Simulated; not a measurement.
```
CELL_PARAMETERS angstrom
      4.19013     0.00000     0.00000
      2.09506     3.62876     0.00000
      2.09506    -1.20959     3.51507
ATOMIC_POSITIONS crystal
  Pb 0.00000 0.00000 0.00000
  F  0.50314 0.24843 0.74528
  F  0.49686 0.75157 0.25472
```

No spin polarisation.

Calculations: plane-wave PAW DFT at the PBE level (unnamed code 420 eV), no spin-orbit coupling. Γ-centred 10×10×10 mesh, Fermi–Dirac width 0.05 eV.

### Question
Predict the in-plane stress and band gap.

### Answer
Mean in-plane stress (compression positive): +1.1 GPa
Band gap: 4.42 eV

Spin-orbit coupling, missing from the scalar runs, can matter with Pb. The cells carry an imposed strain or load. Whether these cells are dynamically stable was not tested. The cell was made from PbF₂ in the fluorite structure (space group Fm-3m, No. 225) by this change: biaxial strain −1.25 %, plane normal [111], relaxed out of plane.
